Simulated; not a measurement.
**the NiAs-type model of WN (P6_3/mmc): the defect Si on the W site (Si_W)**

Method: PBE, PAW (plane waves to 420 eV). Cell and caveats: 96-site cell; 4×4×3 shifted k-points; start: the W site; no spin–orbit coupling; finite-size errors of tenths of an eV; the relaxation kept the symmetry of the starting site; flagged in the runs: a host that isn't quite at rest in this cell.

Neighbours after relaxation, in Å: of the Si atom: N 1.96, N 1.96, N 1.96, N 1.96, N 1.97, N 1.97.

Formation energies E_f are those of the neutral cell. Chemical conditions: N-rich (Δμ(W) = -0.34 eV, Δμ(Si) = -2.47 eV, bounded by beta Si3N4; only phases computed here count, gases as isolated molecules at 0 K); W-rich (Δμ(W) = 0.00 eV, Δμ(Si) = -2.02 eV, bounded by beta Si3N4; only phases computed here count, gases as isolated molecules at 0 K). Reference phases: Si: silicon, W: bcc W.

```tsv
charge	moment (μB)	largest move off a lattice site (Å)	E_f, N-rich (eV)	E_f, W-rich (eV)
0	not spin-polarised	0.26	3.40	3.29
```

Flagged in the runs: a host that isn't quite at rest in this cell.

All states together cost very roughly 50 core-minutes.
